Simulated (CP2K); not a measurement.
Worked example: self-consistent single point of CsCaBr3 (Pm-3m, 5 atoms in the cell) in CP2K.

Level of theory: LDA (Pade form), GPW, DZVP-MOLOPT-SR-GTH basis, GTH-PADE potentials (GTH_POTENTIALS) in CP2K.

```
CELL_PARAMETERS angstrom
      5.58365     0.00000     0.00000
      0.00000     5.58365     0.00000
      0.00000     0.00000     5.58365
ATOMIC_POSITIONS crystal
  Cs 0.00000 0.00000 0.00000
  Ca 0.50000 0.50000 0.50000
  Br 0.50000 0.00000 0.50000
  Br 0.00000 0.50000 0.50000
  Br 0.50000 0.50000 0.00000
```

Reference input (self-consistent single point, DFT PBEsol, GPW, DZVP-MOLOPT-SR-GTH basis, GTH-PBE potentials (GTH_POTENTIALS)): CUTOFF = 500 Ry; REL_CUTOFF = 50 Ry; KPOINTS/SCHEME = MONKHORST-PACK 3 3 3; XC_FUNCTIONAL = PBE:PBESOL; Cs/BASIS_SET = DZVP-MOLOPT-SR-GTH-q9; Cs/POTENTIAL = GTH-PBE-q9; Ca/BASIS_SET = DZVP-MOLOPT-SR-GTH-q10; Ca/POTENTIAL = GTH-PBE-q10; Br/BASIS_SET = DZVP-MOLOPT-SR-GTH-q7; Br/POTENTIAL = GTH-PBE-q7; METHOD = GPW; EPS_DEFAULT = 1e-10. This run's input differs from it in these lines:

```diff
@@ -39,6 +39,3 @@
     &XC
-      &XC_FUNCTIONAL
-        &PBE
-          PARAMETRIZATION PBESOL
-        &END PBE
+      &XC_FUNCTIONAL PADE
       &END XC_FUNCTIONAL
@@ -75,3 +72,3 @@
       BASIS_SET DZVP-MOLOPT-SR-GTH-q9
-      POTENTIAL GTH-PBE-q9
+      POTENTIAL GTH-PADE-q9
     &END KIND
@@ -79,3 +76,3 @@
       BASIS_SET DZVP-MOLOPT-SR-GTH-q10
-      POTENTIAL GTH-PBE-q10
+      POTENTIAL GTH-PADE-q10
     &END KIND
@@ -83,3 +80,3 @@
       BASIS_SET DZVP-MOLOPT-SR-GTH-q7
-      POTENTIAL GTH-PBE-q7
+      POTENTIAL GTH-PADE-q7
     &END KIND
```

Log, with long lists cut:

```
 SCF WAVEFUNCTION OPTIMIZATION

  Step     Update method      Time    Convergence         Total energy    Change
     1 NoMix/Diag. 0.20E+00      -     2.03183750       -97.8975301751 -9.79E+01
     2 Broy./Diag. 0.20E+00      -     0.00593238       -97.3065552331  5.91E-01
     3 Broy./Diag. 0.20E+00      -     0.04618853       -97.4659365802 -1.59E-01
     4 Broy./Diag. 0.20E+00      -     0.00557037       -97.7252339126 -2.59E-01
     5 Broy./Diag. 0.20E+00      -     0.01497148       -97.7500010317 -2.48E-02
     6 Broy./Diag. 0.20E+00      -     0.00642307       -97.7286069486  2.14E-02
   [... 8 lines left out ...]
    15 Broy./Diag. 0.20E+00      -     0.00003897       -97.7054735907 -2.01E-04
    16 Broy./Diag. 0.20E+00      -     0.00000768       -97.7055347146 -6.11E-05
    17 Broy./Diag. 0.20E+00      -     0.00000858       -97.7055697071 -3.50E-05
    18 Broy./Diag. 0.20E+00      -     0.00000070       -97.7055722211 -2.51E-06
  *** SCF run converged in    18 steps ***

  Overlap energy of the core charge distribution:               0.00000000000001
  Self energy of the core charge distribution:               -197.58208543833990
  Core Hamiltonian energy:                                     43.40690090148809
  Hartree energy:                                              72.49360729290750
  Exchange-correlation energy:                                -16.02399497712214

  Total energy:                                               -97.70557222106646

                     Mulliken Population Analysis

 #  Atom  Element  Kind  Atomic population                           Net charge
       1     Cs       1          8.114909                              0.885091
       2     Ca       2          9.618967                              0.381033
   [... lines left out ...]

 STRESS| Analytical stress tensor [bar]
 STRESS|                        x                   y                   z
 STRESS|      x       -4.69767639745E+03   1.87788604514E-06   1.87759236122E-06
 STRESS|      y        1.87788604514E-06  -4.69761946178E+03   1.87801458853E-06
 STRESS|      z        1.87759236122E-06   1.87801458853E-06  -4.69762854844E+03
 STRESS| 1/3 Trace                                            -4.69764146922E+03
```

The run converged in 18 iterations. Against the reference run the pressure goes from 1.15 to -0.47 GPa and the gap on the mesh goes from 4.662 to 4.512 eV.

The starting cell comes from a database of computed structures (which also holds hypothetical and non-ambient phases and stackings), without a prior relaxation at this level. Its lattice was rescaled by a random factor within 2.5 % of one. Values carry the incompleteness of an atom-centred basis.
